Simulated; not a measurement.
**SnO, response to strain**

Base system: SnO (space group P4/nmm, No. 129; a = 3.769 Å, c = 4.557 Å; layered, stacked along the Cartesian z axis; relaxed with 0.1 eV smearing). Axes: x, y, z lie along a, b, c of the conventional cell.

Strains are applied to the cell and any free atomic positions relax.

Method: PBEsol-D3(BJ), spin-orbit coupling left out.

Notes on the quantities. energy relative to the base: free energy F; pressure: mean of the normal stresses, compression positive.

| case | energy relative to the base | pressure | largest internal atomic displacement | shortest interatomic distance |
|---|---|---|---|---|
| base | 0 meV/atom | 0.0 GPa | – | 221.1 pm |
| uniaxial strain ε_xx = −3.00 % | +4.9 meV/atom | 2.3 GPa | 0.028 Å | 218.8 pm |
| uniaxial strain ε_xx = −2.40 % | (withheld) | (withheld) | (withheld) | (withheld) |
| uniaxial strain ε_xx = −1.80 % | +1.7 meV/atom | 1.3 GPa | 0.017 Å | 219.7 pm |
| uniaxial strain ε_xx = −1.20 % | +0.8 meV/atom | 0.9 GPa | 0.011 Å | 220.1 pm |
| uniaxial strain ε_xx = −0.60 % | +0.2 meV/atom | 0.4 GPa | – | 220.6 pm |

**Question.** Some entries are withheld; estimate them.

**Answer.** 
- uniaxial strain ε_xx = −2.40 %, energy relative to the base: +3.1 meV/atom
- uniaxial strain ε_xx = −2.40 %, pressure: 1.8 GPa
- uniaxial strain ε_xx = −2.40 %, largest internal atomic displacement: 0.022 Å
- uniaxial strain ε_xx = −2.40 %, shortest interatomic distance: 219.2 pm

Stability against distortions was not tested. The final runs are not spin-polarised.
